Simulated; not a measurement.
## NaF: biaxial strain −0.42 %, plane normal [111], relaxed out of plane

Start from NaF in the rock salt structure (space group Fm-3m, No. 225; a = 4.7012 Å). Axes: x, y, z lie along the cube axes.

Modification: biaxial strain −0.42 %, plane normal [111], relaxed out of plane (Cartesian); in-plane vectors clamped, the third vector and the atoms free.

Computed with PBE (PAW; 420 eV plane waves; no spin-orbit coupling). k-mesh 12×12×12 (Γ-centred); smearing 0.05 eV (Fermi–Dirac).

- Volume per atom = 12.91 Å³ (base 12.99 Å³)
- Shortest interatomic distance = 2.346 Å (base 2.351 Å)
- Energy relative to the base (free energy F) = +0.1 meV/atom
- Pressure (mean of the normal stresses, compression positive) = 0.26 GPa (base 0.00 GPa)
- Band gap = 6.11 eV (base 6.09 eV)
- Gap character = direct at Γ (base direct at Γ)
- Electron mass = 0.56 mₑ (at Γ) (base 0.56 mₑ (at Γ))
- Valence-band top at Γ (three highest levels, from the VBM) = 0.00, 0.00, -0.02 eV (base 0.00, 0.00, 0.00 eV)
- Out-of-plane strain = +0.27 %
- Mean in-plane stress (compression positive) = +0.4 GPa

Effective masses come from finite differences of ±0.01 Å⁻¹. Stability against distortions was not tested. k-point labels follow each cell's own Brillouin zone.
